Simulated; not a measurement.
Take Ba in the bcc (W type) structure (space group Im-3m, No. 229; a = 4.882 Å; relaxed with 0.1 eV smearing) as the base.

All numbers come from PBEsol, scalar-relativistic without spin-orbit coupling.

Before the change:

| Item | Result |
|---|---|
| Pressure | 0.0 GPa |

It is then changed as follows: the cell is scaled by 0.9950 in all directions; the atoms relax in the strained cell.

### Question
Estimate the effect on the energy relative to the base and pressure.

### Answer
The energy grows by 0.4 meV/atom; the pressure rises from 0.01 GPa to 0.15 GPa.

Whether these cells are dynamically stable was not tested.
